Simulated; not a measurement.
A structure of (SrTiO3)5/(SrZrO3)5 cubic perovskite (001) superlattice on SrZrO3 (SrZrO3 held in this type, which need not be the stable form; untilted and non-polar, as the cell's symmetry holds it, where a distortion can lie lower) off equilibrium:

```yaml
crystal:
  lattice:
    - [4.17207, 0.00000, 0.00000]
    - [0.00000, 4.17207, 0.00000]
    - [0.00000, 0.00000, 39.76474]
  atoms:
    - { symbol: Sr, position: [0.00000, 0.00000, 0.00000] }
    - { symbol: O, position: [0.50000, 0.50000, 0.00000] }
    - { symbol: Ti, position: [0.50000, 0.50000, 0.04754] }
    - { symbol: O, position: [0.50000, 0.00000, 0.04754] }
    - { symbol: O, position: [0.00000, 0.50000, 0.04754] }
    - { symbol: Sr, position: [0.00000, 0.00000, 0.09508] }
    - { symbol: O, position: [0.50000, 0.50000, 0.09508] }
    - { symbol: Ti, position: [0.50000, 0.50000, 0.14262] }
    - { symbol: O, position: [0.50000, 0.00000, 0.14262] }
    - { symbol: O, position: [0.00000, 0.50000, 0.14262] }
    - { symbol: Sr, position: [0.00000, 0.00000, 0.19016] }
    - { symbol: O, position: [0.50000, 0.50000, 0.19016] }
    - { symbol: Ti, position: [0.50000, 0.50000, 0.23770] }
    - { symbol: O, position: [0.50000, 0.00000, 0.23770] }
    - { symbol: O, position: [0.00000, 0.50000, 0.23770] }
    - { symbol: Sr, position: [0.00000, 0.00000, 0.28524] }
    - { symbol: O, position: [0.50000, 0.50000, 0.28524] }
    - { symbol: Ti, position: [0.50000, 0.50000, 0.33278] }
    - { symbol: O, position: [0.50000, 0.00000, 0.33278] }
    - { symbol: O, position: [0.00000, 0.50000, 0.33278] }
    - { symbol: Sr, position: [0.00000, 0.00000, 0.38032] }
    - { symbol: O, position: [0.50000, 0.50000, 0.38032] }
    - { symbol: Ti, position: [0.50000, 0.50000, 0.42787] }
    - { symbol: O, position: [0.50000, 0.00000, 0.42787] }
    - { symbol: O, position: [0.00000, 0.50000, 0.42787] }
    - { symbol: Sr, position: [0.00000, 0.00000, 0.47541] }
    - { symbol: O, position: [0.50000, 0.50000, 0.47541] }
    - { symbol: Zr, position: [0.50000, 0.50000, 0.52787] }
    - { symbol: O, position: [0.50000, 0.00000, 0.52787] }
    - { symbol: O, position: [0.00000, 0.50000, 0.52787] }
    - { symbol: Sr, position: [0.00000, 0.00000, 0.58032] }
    - { symbol: O, position: [0.50000, 0.50000, 0.58032] }
    - { symbol: Zr, position: [0.50000, 0.50000, 0.63278] }
    - { symbol: O, position: [0.50000, 0.00000, 0.63278] }
    - { symbol: O, position: [0.00000, 0.50000, 0.63278] }
    - { symbol: Sr, position: [0.00000, 0.00000, 0.68524] }
    - { symbol: O, position: [0.50000, 0.50000, 0.68524] }
    - { symbol: Zr, position: [0.50000, 0.50000, 0.73770] }
    - { symbol: O, position: [0.50000, 0.00000, 0.73770] }
    - { symbol: O, position: [0.00000, 0.50000, 0.73770] }
    - { symbol: Sr, position: [0.00000, 0.00000, 0.79016] }
    - { symbol: O, position: [0.50000, 0.50000, 0.79016] }
    - { symbol: Zr, position: [0.50000, 0.50000, 0.84262] }
    - { symbol: O, position: [0.50000, 0.00000, 0.84262] }
    - { symbol: O, position: [0.00000, 0.50000, 0.84262] }
    - { symbol: Sr, position: [0.00000, 0.00000, 0.89508] }
    - { symbol: O, position: [0.50000, 0.50000, 0.89508] }
    - { symbol: Zr, position: [0.50000, 0.50000, 0.94754] }
    - { symbol: O, position: [0.50000, 0.00000, 0.94754] }
    - { symbol: O, position: [0.00000, 0.50000, 0.94754] }
```

All values below come from PBE (plane waves to 420 eV, PAW). Scalar-relativistic, without spin–orbit coupling; the runs are not spin-polarised. Its k-point mesh 6×6×1, Fermi–Dirac width 0.01 eV.

**Question.** What forces act on the atoms (eV/Å, in the order given), and what is the pressure?

**Answer.** 
| atom | Fx | Fy | Fz |
|---|---|---|---|
| Sr1 | 0.000 | 0.000 | 0.202 |
| O2 | 0.000 | 0.000 | -0.156 |
| Ti3 | 0.000 | 0.000 | -0.259 |
| O4 | 0.000 | 0.000 | -0.031 |
| O5 | 0.000 | 0.000 | -0.031 |
| Sr6 | 0.000 | 0.000 | 0.028 |
| O7 | 0.000 | 0.000 | 0.044 |
| Ti8 | 0.000 | 0.000 | -0.002 |
| O9 | 0.000 | 0.000 | -0.002 |
| O10 | 0.000 | 0.000 | -0.002 |
| Sr11 | 0.000 | 0.000 | 0.002 |
| O12 | 0.000 | 0.000 | 0.004 |
| Ti13 | 0.000 | 0.000 | 0.000 |
| O14 | 0.000 | 0.000 | 0.000 |
| O15 | 0.000 | 0.000 | 0.000 |
| Sr16 | 0.000 | 0.000 | -0.002 |
| O17 | 0.000 | 0.000 | -0.004 |
| Ti18 | 0.000 | 0.000 | 0.002 |
| O19 | 0.000 | 0.000 | 0.002 |
| O20 | 0.000 | 0.000 | 0.002 |
| Sr21 | 0.000 | 0.000 | -0.028 |
| O22 | 0.000 | 0.000 | -0.044 |
| Ti23 | 0.000 | 0.000 | 0.259 |
| O24 | 0.000 | 0.000 | 0.031 |
| O25 | 0.000 | 0.000 | 0.031 |
| Sr26 | 0.000 | 0.000 | -0.202 |
| O27 | 0.000 | 0.000 | 0.156 |
| Zr28 | 0.000 | 0.000 | 0.198 |
| O29 | 0.000 | 0.000 | 0.020 |
| O30 | 0.000 | 0.000 | 0.020 |
| Sr31 | 0.000 | 0.000 | -0.023 |
| O32 | 0.000 | 0.000 | -0.041 |
| Zr33 | 0.000 | 0.000 | 0.001 |
| O34 | 0.000 | 0.000 | 0.002 |
| O35 | 0.000 | 0.000 | 0.002 |
| Sr36 | 0.000 | 0.000 | -0.001 |
| O37 | 0.000 | 0.000 | -0.002 |
| Zr38 | 0.000 | 0.000 | 0.000 |
| O39 | 0.000 | 0.000 | 0.000 |
| O40 | 0.000 | 0.000 | 0.000 |
| Sr41 | 0.000 | 0.000 | 0.001 |
| O42 | 0.000 | 0.000 | 0.002 |
| Zr43 | 0.000 | 0.000 | -0.001 |
| O44 | 0.000 | 0.000 | -0.002 |
| O45 | 0.000 | 0.000 | -0.002 |
| Sr46 | 0.000 | 0.000 | 0.023 |
| O47 | 0.000 | 0.000 | 0.041 |
| Zr48 | 0.000 | 0.000 | -0.198 |
| O49 | 0.000 | 0.000 | -0.020 |
| O50 | 0.000 | 0.000 | -0.020 |

Pressure: -4.19 GPa.
